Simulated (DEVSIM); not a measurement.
Structure: Pt/HfO2/SiO2/p-Si capacitor, at 400 K.

Layer 1 from the left is HfO2, thickness (nm) 11.0. Layer 2 from the left is SiO2, thickness (nm) 0.580. Layer 3 from the left is Si, thickness (nm) 570, Na (cm⁻³) 1e18.

Metal gate on the left, work function 5.6 eV. Fixed charge at the semiconductor interface -1.54e12 cm⁻² (in units of +e); interface traps 1.8e12 cm⁻² eV⁻¹, uniform in energy, neutral level at 0.7 of the gap above the valence band.

Constants are typed, rounded textbook-type inputs, not results; the design itself was drawn at random and stands for no fabricated device. Values at 300 K; Nc and Nv go as T^1.5, mobilities as T to minus their exponent, the gap by Varshni's rule with the affinity fixed.

HfO2: gap (eV) 5.7, affinity (eV) 2.5, permittivity 22. SiO2: gap (eV) 9, affinity (eV) 0.9, permittivity 3.9. Si: gap (eV) 1.124, affinity (eV) 4.05, permittivity 11.7, Nc (cm⁻³) 2.86e19, Nv (cm⁻³) 3.1e19, Varshni α (eV/K) 0.000473, Varshni β (K) 636.

Model (solved in DEVSIM): 1D Poisson equation in equilibrium, Boltzmann statistics, complete ionisation; no quantum confinement or tunnelling. Metal contacts follow the ideal Schottky-Mott rule: no Fermi-level pinning, no interface dipoles.

**Question.** What does the simulation give for the minimum of the low-frequency capacitance, the flat-band voltage, the threshold voltage (band bending 2φF)?

**Answer.** minimum of the low-frequency capacitance 0.441 μF/cm²; flat-band voltage 0.63 V; threshold voltage (band bending 2φF) 2.03 V.
